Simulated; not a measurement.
A 55-atom cell of S interstitial in bcc Nb, charge 0, off equilibrium (a step of a relaxation). Computed with PBE, PAW (plane waves to 420 eV). 4×4×4 shifted k-points, no spin polarisation. The relaxation began from host sites. No random moves were made, so the site's symmetry is held. Other starts of this defect can end lower.

```
55
Lattice="9.933 0.000 0.000 0.000 9.933 0.000 0.000 0.000 9.933" Properties=species:S:1:pos:R:3 pbc="T T T"
Nb    -0.021    -0.060    -0.044
Nb     1.179     1.683     1.655
Nb    -0.021    -0.060     3.355
Nb     1.612     1.716     4.987
Nb     0.018     0.021     6.622
Nb     1.612     1.716     8.257
Nb    -0.066     3.396    -0.032
Nb     1.677     4.974     1.655
Nb    -0.066     3.396     3.343
Nb     1.704     4.935     4.922
Nb     0.012     3.279     6.622
Nb     1.704     4.935     8.321
Nb     0.044     6.653     0.049
Nb     1.734     8.339     1.655
Nb     0.044     6.653     3.262
Nb     1.624     8.192     5.032
Nb     0.038     6.630     6.622
Nb     1.624     8.192     8.211
Nb     3.311    -0.028    -0.476
Nb     5.443     1.683     1.655
Nb     3.311    -0.028     3.787
Nb     5.010     1.716     4.987
Nb     3.311     0.030     6.622
Nb     5.010     1.716     8.257
Nb     3.311     3.249     0.079
Nb     4.945     4.974     1.655
Nb     3.311     3.249     3.232
Nb     4.918     4.935     4.922
Nb     3.311     3.290     6.622
Nb     4.918     4.935     8.321
Nb     3.311     6.614     0.022
Nb     4.888     8.339     1.655
Nb     3.311     6.614     3.289
Nb     4.998     8.192     5.032
Nb     3.311     6.540     6.622
Nb     4.998     8.192     8.211
Nb     6.643    -0.060    -0.044
Nb     8.277     1.626     1.655
Nb     6.643    -0.060     3.355
Nb     8.277     1.634     4.948
Nb     6.604     0.021     6.622
Nb     8.277     1.634     8.295
Nb     6.688     3.396    -0.032
Nb     8.277     5.048     1.655
Nb     6.688     3.396     3.343
Nb     8.277     4.958     4.928
Nb     6.610     3.279     6.622
Nb     8.277     4.958     8.315
Nb     6.578     6.653     0.049
Nb     8.277     8.298     1.655
Nb     6.578     6.653     3.262
Nb     8.277     8.309     4.954
Nb     6.584     6.630     6.622
Nb     8.277     8.309     8.289
S      3.311     0.828     1.655
```

### Question
Which atoms (counted from 1) feel the largest forces, and how much energy is released by the end of this relaxation?

### Answer

```json
[
 {"atom": "Nb23", "Fx": "0.00", "Fy": "-0.40", "Fz": "0.00", "size (eV/Å)": "0.40"},
 {"atom": "Nb38", "Fx": "0.00", "Fy": "0.40", "Fz": "0.00", "size (eV/Å)": "0.40"}
]
```
Relaxation lowers the energy by 0.23 eV.
